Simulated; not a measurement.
Step by step: formation energy of SiC12 (P6/mmm) from the elements

Subject: the formation energy of SiC12 (P6/mmm) from the elements. Reaction: Si (diamond) + 12 C (graphite) → SiC12 (P6/mmm). The sign is products less reactants. The value is per atom of the solid.

SiC12 (P6/mmm), 13 atoms in the cell; this is a structure built by hand that this text hasn't matched to a measured one. Conventional cell: a = 4.267 Å, b = 4.267 Å, c = 8.851 Å, α = 90.00°, β = 90.00°, γ = 120.00°.

Method: PAW, neutral cells at 0 K with nuclei at rest, on structures from PBE+D3(BJ). The program runs with its default PAW set. Other levels take these structures. The lattices are those relaxed with PBE+D3(BJ), so at other levels the solids can be strained, which adds to the spread. A dispersion term (D3(BJ), or D4 for r2SCAN) was computed beside these levels and is taken off wherever the name lacks it.

Total energies of the cells in eV, at zero smearing width. They compare only within one column; the weights balance every element.

```
cell            atoms  weight          PBE          LDA
--------------  -----  ------  -----------  -----------
SiC12 (P6/mmm)     13      +2  -3643.00501  -3520.47365
Si (diamond)        2      −1  -1271.61126  -1217.29451
C (graphite)        4      −6  -1003.71719   -971.91362
```

PBE: 2 × (-3643.00501) − (-1271.61126) − 6 × (-1003.71719) = 7.904 eV; dividing by 26 atoms gives 0.30 eV/atom.

LDA: 2 × (-3520.47365) − (-1217.29451) − 6 × (-971.91362) = 7.829 eV; dividing by 26 atoms gives 0.30 eV/atom.

What follows from the PBE value: A formula unit of SiC12 has 13 atoms, so it forms with 0.3040 × 13 = 3.952 eV, or 381.3 kJ/mol at 96.485 kJ/mol per eV.
